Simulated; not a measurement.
**A computed series for CoSi2: response to strain and stress**

Take CoSi2 in a hypothetical hexagonal AlB2-type cell, not its known cubic fluorite-type phase (space group P6/mmm, No. 191; a = 4.1196 Å, c = 2.4791 Å; relaxed with 0.1 eV smearing) as the base. Axes: x lies along a and z along c of the hexagonal cell.

Atoms relax in every strained cell; under biaxial strain the out-of-plane vector relaxes, under uniaxial strain the other cell strains are held at zero.

Method: plane-wave PAW DFT at the PBEsol level (unnamed code 420 eV), without spin-orbit coupling.

Candidates:
(a) biaxial strain +1.61 %, plane normal [001]
(b) biaxial strain +2.49 %, plane normal [001]
(c) uniaxial strain ε_xx = +0.94 %

Base values:

The pressure comes out as 0.0 GPa.

**Question.** Order them by pressure, lowest first.

**Answer.** (b) biaxial strain +2.49 %, plane normal [001] (-4.8 GPa), (a) biaxial strain +1.61 %, plane normal [001] (-3.3 GPa), (c) uniaxial strain ε_xx = +0.94 % (-1.4 GPa)

Relaxations can't break the symmetry they start with. Under (c) the tension is larger along y (2.2 GPa) than along the stretched x (1.2 GPa), so the hexagonal cell is elastically unstable against in-plane shear and is held only by its symmetry. In one run the seeded moments were lost during the SCF. Run without spin polarisation: CoSi2.
